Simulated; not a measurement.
Start of a relaxation of (AlN)6/(GaN)6 wurtzite (0001) superlattice on GaN -1.0%:

```yaml
crystal:
  lattice:
    - [3.18596, 0.00000, 0.00000]
    - [-1.59298, 2.75912, 0.00000]
    - [0.00000, 0.00000, 30.71707]
  atoms:
    - { symbol: Al, position: [0.33333, 0.66667, 0.00000] }
    - { symbol: N, position: [0.33333, 0.66667, 0.06070] }
    - { symbol: Al, position: [0.66667, 0.33333, 0.08071] }
    - { symbol: N, position: [0.66667, 0.33333, 0.14141] }
    - { symbol: Al, position: [0.33333, 0.66667, 0.16143] }
    - { symbol: N, position: [0.33333, 0.66667, 0.22213] }
    - { symbol: Al, position: [0.66667, 0.33333, 0.24214] }
    - { symbol: N, position: [0.66667, 0.33333, 0.30284] }
    - { symbol: Al, position: [0.33333, 0.66667, 0.32286] }
    - { symbol: N, position: [0.33333, 0.66667, 0.38355] }
    - { symbol: Al, position: [0.66667, 0.33333, 0.40357] }
    - { symbol: N, position: [0.66667, 0.33333, 0.46427] }
    - { symbol: Ga, position: [0.33333, 0.66667, 0.48558] }
    - { symbol: N, position: [0.33333, 0.66667, 0.55022] }
    - { symbol: Ga, position: [0.66667, 0.33333, 0.57154] }
    - { symbol: N, position: [0.66667, 0.33333, 0.63617] }
    - { symbol: Ga, position: [0.33333, 0.66667, 0.65749] }
    - { symbol: N, position: [0.33333, 0.66667, 0.72213] }
    - { symbol: Ga, position: [0.66667, 0.33333, 0.74344] }
    - { symbol: N, position: [0.66667, 0.33333, 0.80808] }
    - { symbol: Ga, position: [0.33333, 0.66667, 0.82939] }
    - { symbol: N, position: [0.33333, 0.66667, 0.89403] }
    - { symbol: Ga, position: [0.66667, 0.33333, 0.91535] }
    - { symbol: N, position: [0.66667, 0.33333, 0.97998] }
```

Calculation: PBE (plane waves to 420 eV, PAW). Scalar-relativistic, without spin–orbit coupling. Its k-point mesh 9×9×1, Fermi–Dirac width 0.01 eV.

Held fixed: cell quantities a, b, angles; free forces relaxed under 0.02 eV/Å.

Question: What does it relax into, and how much energy is released?

Answer: The energy falls by 0.101 eV, and the end has space group P3m1, which the start had and the run cannot lower.

```yaml
crystal:
  lattice:
    - [3.18596, 0.00000, 0.00000]
    - [-1.59298, 2.75912, 0.00000]
    - [0.00000, 0.00000, 30.74368]
  atoms:
    - { symbol: Al, position: [0.33333, 0.66667, 0.99821] }
    - { symbol: N, position: [0.33333, 0.66667, 0.06036] }
    - { symbol: Al, position: [0.66667, 0.33333, 0.07927] }
    - { symbol: N, position: [0.66667, 0.33333, 0.14137] }
    - { symbol: Al, position: [0.33333, 0.66667, 0.16027] }
    - { symbol: N, position: [0.33333, 0.66667, 0.22237] }
    - { symbol: Al, position: [0.66667, 0.33333, 0.24127] }
    - { symbol: N, position: [0.66667, 0.33333, 0.30336] }
    - { symbol: Al, position: [0.33333, 0.66667, 0.32227] }
    - { symbol: N, position: [0.33333, 0.66667, 0.38437] }
    - { symbol: Al, position: [0.66667, 0.33333, 0.40322] }
    - { symbol: N, position: [0.66667, 0.33333, 0.46538] }
    - { symbol: Ga, position: [0.33333, 0.66667, 0.48684] }
    - { symbol: N, position: [0.33333, 0.66667, 0.55130] }
    - { symbol: Ga, position: [0.66667, 0.33333, 0.57241] }
    - { symbol: N, position: [0.66667, 0.33333, 0.63690] }
    - { symbol: Ga, position: [0.33333, 0.66667, 0.65802] }
    - { symbol: N, position: [0.33333, 0.66667, 0.72251] }
    - { symbol: Ga, position: [0.66667, 0.33333, 0.74364] }
    - { symbol: N, position: [0.66667, 0.33333, 0.80813] }
    - { symbol: Ga, position: [0.33333, 0.66667, 0.82924] }
    - { symbol: N, position: [0.33333, 0.66667, 0.89373] }
    - { symbol: Ga, position: [0.66667, 0.33333, 0.91495] }
    - { symbol: N, position: [0.66667, 0.33333, 0.97963] }
```
